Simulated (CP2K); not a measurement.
Several settings converged on Hf (P-3m1, 2 atoms in the cell)

```
CELL_PARAMETERS angstrom
      3.20595     0.00000     0.00000
     -1.60298     2.77643     0.00000
      0.00000     0.00000     5.07525
ATOMIC_POSITIONS crystal
  Hf 0.33333 0.66667 0.25985
  Hf 0.66667 0.33333 0.75000
```

Base method: PBE, GPW, DZVP-MOLOPT-SR-GTH basis, GTH-PBE potentials (GTH_POTENTIALS) (CP2K).

Base settings: CUTOFF = 500 Ry; REL_CUTOFF = 60 Ry; SMEAR/METHOD = FERMI_DIRAC; ELECTRONIC_TEMPERATURE = 1160.45 K; KPOINTS/SCHEME = MONKHORST-PACK 4 4 3; GAMMA_CENTERED = T; XC_FUNCTIONAL = PBE; Hf/BASIS_SET = DZVP-MOLOPT-SR-GTH; Hf/POTENTIAL = GTH-PBE-q12; METHOD = GPW.

**The cutoff of the density grid**

The second cell is the first with its lattice scaled by 0.98.

The mesh stays at the base's, so the ladder's end is converged at best in this setting alone.

Only quantities that move along the ladder and can be compared are tabulated.

```tsv
CUTOFF	free energy less the last step's (meV/atom)	energy of the compressed cell less the first (meV/atom)	largest difference of a force vector from the last step's (eV/Å)
220 Ry	0.75	39.38	0.050
280 Ry	0.13	39.41	0.006
350 Ry	-0.07	39.71	0.001
450 Ry	0.06	39.52	0.010
500 Ry	0.06	39.53	0.010
1200 Ry	0.00	39.58	0.000
```

Coarsest CUTOFF that holds the forces within 0.02 eV/Å: not settled: the last two steps still differ by 0.010 eV/Å, over half the tolerance, so the ladder does not show it.

Coarsest CUTOFF that holds the free energy within 0.5 meV/atom of the last step, with all finer ones: 280 Ry; the step before is off by 0.75 meV/atom.

**The setting basis**

Level: DFT PBE, GPW, GTH-PBE potentials, with the basis of each row.

Moved along: Hf/BASIS_SET. The two MOLOPT-PBE-GTH-q12 sets were run with the GTH-PBE potential from POTENTIAL_UZH, the others with the one from GTH_POTENTIALS, so differences between the two families may not come from the basis alone.

The second cell is the first with its lattice scaled by 0.98.

The mesh stays at the base's, so the ladder's end is converged at best in this setting alone.

The sets are ordered by size and need not be nested.

Only quantities that move along the ladder and can be compared are tabulated.

```tsv
basis (functions)	energy of the compressed cell less the first (meV/atom)	pressure (GPa)	largest difference of a force vector from the last step's (eV/Å)
SZV-MOLOPT-SR-GTH (20)	-67.16	-11.09	0.042
DZVP-MOLOPT-SR-GTH (52)	39.53	1.25	0.036
TZVP-MOLOPT-PBE-GTH-q12 (70)	33.65	0.46	0.021
TZVP-MOLOPT-SR-GTH (70)	29.78	0.05	0.007
TZV2P-MOLOPT-PBE-GTH-q12 (84)	32.47	0.33	0.014
TZV2P-MOLOPT-SR-GTH (84)	28.85	-0.06	0.000
```

Coarsest basis (functions) that holds the energy of the compressed cell less the first within 2 meV/atom: not settled: the last two steps still differ by 3.6 meV/atom, over half the tolerance, so the ladder does not show it.

Coarsest basis (functions) that holds the pressure within 1 GPa of the last step, with all finer ones: TZVP-MOLOPT-PBE-GTH-q12 (70); the step before is off by 1.3 GPa.

Coarsest basis (functions) that holds the forces within 0.01 eV/Å: not settled: the last two steps still differ by 0.014 eV/Å, over half the tolerance, so the ladder does not show it.

**The setting rel cutoff**

The mesh stays at the base's, so the ladder's end is converged at best in this setting alone.

Only quantities that move along the ladder and can be compared are tabulated.

```tsv
REL_CUTOFF	free energy less the last step's (meV/atom)	largest difference of a force vector from the last step's (eV/Å)
20 Ry	0.76	0.020
30 Ry	0.71	0.001
50 Ry	0.00	0.000
60 Ry	0.00	0.000
80 Ry	0.00	0.000
100 Ry	0.00	0.000
```

Coarsest REL_CUTOFF that holds the forces within 0.005 eV/Å of the last step, with all finer ones: 30 Ry; the step before is off by 0.020 eV/Å.

Coarsest REL_CUTOFF that holds the free energy within 0.5 meV/atom of the last step, with all finer ones: 50 Ry; the step before is off by 0.71 meV/atom.

On the base run: the starting cell has typed, rounded lattice constants, without a prior relaxation at this level. Its lattice was rescaled by up to half a per cent. One atom was moved a little off its site on purpose. Values carry the incompleteness of an atom-centred basis. Without a gap this mesh is coarse (it stands for a supercell whose shortest vector is 13 Å).

Left out of this page: 2 runs of the series unsound by tests on forces, stress, charge or solver warnings.
